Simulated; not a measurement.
Abridged output:

```
Relaxation: its limit of steps is 50 (relax.max_steps)
Pseudopotential: Fe, paw, valence charge 16
Pseudopotential: S, paw, valence charge 6
Crystal: 6 atoms, lattice volume = 68.588 Å³
Basis set: ecut = 500 eV, 1727 PW (Γ), exchange–correlation on 128×160×96 points (64 copies of the dense FFT grid, shifted against one another)
Bands: 34, of which v1, the nominal top of the filled ones, is band 28 counted from 1 (27 counted from 0)
Symmetry: 8 space group operations
k-points: 120 of 480
Functional: x = r2scan, c = r2scan; τ floored in thin density (d = 2e-4 eV/Å³)
SCF iter   1: F=—  HF=-12596.606178 eV  |F-HF|=—  |Δ(HF+E_count)|=         —  Δρ=1.36e-2  dr2=1.04e-1  dr2_τ=3.13e-1  ethr=1.77e-3  ⟨swp⟩=6.7  Hψ=18228  notcnv=0
SCF iter   2: F=—  HF=-12596.922561 eV  |F-HF|=—  |Δ(HF+E_count)|=   3.16e-1  Δρ=9.38e-3  dr2=2.74e-2  dr2_τ=1.95e-3  ethr=1.85e-4  ⟨swp⟩=2.2  Hψ=8097  notcnv=0  defer=86
SCF 1 converged in 11 iterations: F = -12596.922657 eV  dr2 = 9.10e-11
relax step   1: F+E_penalty+E_count = -12596.92265717 eV  Δ(F+E_penalty+E_count) = +0.000e0 eV  max|allowed force component| = 1.466e-1 eV/Å  Δτ_max = 0.0000 Å  (11 SCF iters, accepted)
Crystal: 6 atoms, lattice volume = 68.588 Å³
SCF iter   1: F=—  HF=-12596.924621 eV  |F-HF|=—  |Δ(HF+E_count)|=         —  Δρ=6.42e-4  dr2=8.17e-5  dr2_τ=2.87e-4  ethr=1.42e-7  ⟨swp⟩=2.7  Hψ=14173  notcnv=0  defer=96
SCF iter   2: F=—  HF=-12596.924735 eV  |F-HF|=—  |Δ(HF+E_count)|=   1.13e-4  Δρ=3.48e-4  dr2=2.73e-5  dr2_τ=1.72e-6  ethr=1.42e-7  ⟨swp⟩=2.0  Hψ=5873  notcnv=0  defer=96
SCF 2 converged in 7 iterations: F = -12596.924745 eV  dr2 = 3.72e-11
relax step   2: F+E_penalty+E_count = -12596.92474456 eV  Δ(F+E_penalty+E_count) = -2.087e-3 eV  max|allowed force component| = 4.795e-2 eV/Å  Δτ_max = 0.0044 Å  (7 SCF iters, accepted)
Crystal: 6 atoms, lattice volume = 68.588 Å³
SCF iter   1: F=—  HF=-12596.924956 eV  |F-HF|=—  |Δ(HF+E_count)|=         —  Δρ=3.05e-4  dr2=1.84e-5  dr2_τ=6.49e-5  ethr=3.30e-7  ⟨swp⟩=3.3  Hψ=10428  notcnv=0  defer=95
SCF iter   2: F=—  HF=-12596.924987 eV  |F-HF|=—  |Δ(HF+E_count)|=   3.04e-5  Δρ=1.66e-4  dr2=6.14e-6  dr2_τ=3.86e-7  ethr=3.29e-8  ⟨swp⟩=2.0  Hψ=6762  notcnv=0  defer=94
SCF 3 converged in 6 iterations: F = -12596.924985 eV  dr2 = 5.71e-10
relax step   3: F+E_penalty+E_count = -12596.92498512 eV  Δ(F+E_penalty+E_count) = -2.406e-4 eV  max|allowed force component| = 8.444e-4 eV/Å  Δτ_max = 0.0021 Å  (6 SCF iters, accepted)
Crystal: 6 atoms, lattice volume = 68.588 Å³
[...]
Free energy (F): -12596.924985 eV
Internal energy: -12596.924985 eV  (E = F + TS)
E sigma→0 (E₀):  -12596.924985 eV
Entropy (-TS):   -0.000000 eV (-0.000 meV/atom)
Fermi energy:    16.552029 eV
--- Forces (eV/Å), atoms counted from 1 ---
  atom   1  Fe    -0.00000000    -0.00000000     0.00000000
  atom   2  Fe     0.00000000     0.00000000     0.00000000
  atom   3  S      0.00084242    -0.00018274     0.00000000
  atom   4  S      0.00084242     0.00018274     0.00000000
  atom   5  S     -0.00084242    -0.00018274     0.00000000
  atom   6  S     -0.00084242     0.00018274     0.00000000
--- Stress (GPa, compression-positive) ---
       36.312995       0.000000       0.000000
        0.000000      39.824931       0.000000
        0.000000       0.000000      36.472357
  P = ⅓ Tr σ = 37.5368 GPa (375.368 kbar)
--- Relaxed structure (3 steps of the walk, 3 accepted, 0 SCFs on fresh bases) ---
  atoms:
    - { symbol: Fe, position: [0.0, 1.413888336287812e-20, 0.0] }
    - { symbol: Fe, position: [0.5, 0.5, 0.5] }
    - { symbol: S, position: [0.20014006997538528, 0.3767518387967976, 0.0] }
    - { symbol: S, position: [0.7001400699753852, 0.12324816120320242, 0.5] }
    - { symbol: S, position: [0.29985993002461475, 0.8767518387967976, 0.5] }
    - { symbol: S, position: [0.7998599300246148, 0.6232481612032024, 0.0] }
```

Question: What was computed, and what are the main results?

Answer: FeS2, 6 atoms in the cell, with r2SCAN (PAW, no SOC). The last SCF converged to F = -12596.924985 eV, or -2099.4875 eV per atom, at a pressure of 37.54 GPa. The total energy compares only with runs of the same code, potentials and settings.

The cells carry an imposed strain or load. Stability against distortions was not tested. All final runs are without spin polarisation. The cell was made from FeS2 (space group Pnnm, No. 58; non-magnetic) by this change: isotropic strain −5.34 %.

Keys are those of the program.
